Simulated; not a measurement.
An input (plane-wave PAW DFT at the PBE level (420 eV), without spin-orbit coupling, earlier PAW set):

Input:
```yaml
crystal:
  lattice:
    - [4.6452666379, 0, 0]
    - [0, 4.6452666379, 0]
    - [0, 0, 31.4234977005]
  atoms:
    - { symbol: Te, position: [0.25, -0.25, 0.2386748945] }
    - { symbol: Pb, position: [0.75, 0.25, 0.2386748945] }
    - { symbol: Te, position: [0.75, -0.75, 0.3432049367] }
    - { symbol: Pb, position: [1.25, -0.25, 0.3432049367] }
    - { symbol: Te, position: [1.25, -1.25, 0.4477349789] }
    - { symbol: Pb, position: [1.75, -0.75, 0.4477349789] }
    - { symbol: Te, position: [1.75, -1.75, 0.5522650211] }
    - { symbol: Pb, position: [2.25, -1.25, 0.5522650211] }
    - { symbol: Te, position: [2.25, -2.25, 0.6567950633] }
    - { symbol: Pb, position: [2.75, -1.75, 0.6567950633] }
    - { symbol: Te, position: [2.75, -2.75, 0.7613251055] }
    - { symbol: Pb, position: [3.25, -2.25, 0.7613251055] }
basis: { ecutwfc: 420, ecutrho_ratio: 4, xc_grid: 2, fft_grid_basis: typed }
kpoints: { mp_grid: { grid: [7, 7, 1] } }
hamiltonian:
  xc: pbe
  dispersion: none
  pseudopotentials: { paw: { folder: ./paw }, kind: paw }
scf: { occupations: { method: fermi_dirac, width: 0.05 }, convergence: { dr2_threshold: 0.0000000012 } }
relax: { f_tol: 0.01, max_steps: 50 }
output: { forces: true, stress: true }
checkpoint: { write: state.ck, write_every: 1000 }
```

Question: Which symmetry and how many k-points will the program report, and about how many plane waves at Γ?

Answer: Space group P4/nmm (ITA 129) with 16 operations, k-points 10 of 49, and 13217 plane waves at Γ.

Whether these cells are dynamically stable was not tested. The cell was made from PbTe in the rock salt structure (space group Fm-3m, No. 225) by this change: a free-standing slab of 6 layers (12 atoms, 2 a layer) is cut normal to the z axis, with 15 Å of vacuum and the in-plane cell held at bulk.
